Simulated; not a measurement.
Results of LDA (plane waves, PAW) for ZrH2 (I4/mmm, No. 139).

Run with plane-wave cutoff 520 eV, 22×22×22 k mesh, Fermi–Dirac smearing 0.05 eV, scalar-relativistic PAW data made under PBE.

Computed at the level's own relaxed cell.

**Question.** Give the computed lattice constant a, lattice parameter c and bulk modulus B0.

**Answer.** 
lattice constant a: 3.496 Å
lattice parameter c: 4.308 Å
bulk modulus B0: 144 GPa

The run finds no gap.

Note: the relaxation could not lower the start's symmetry, so the cell can be a saddle point above a distorted one; the bulk modulus is −V dP/dV from two relaxed cells at ±2 % in volume; the volume lies 5 % below that of the published cell.

Computed values are for the static lattice.
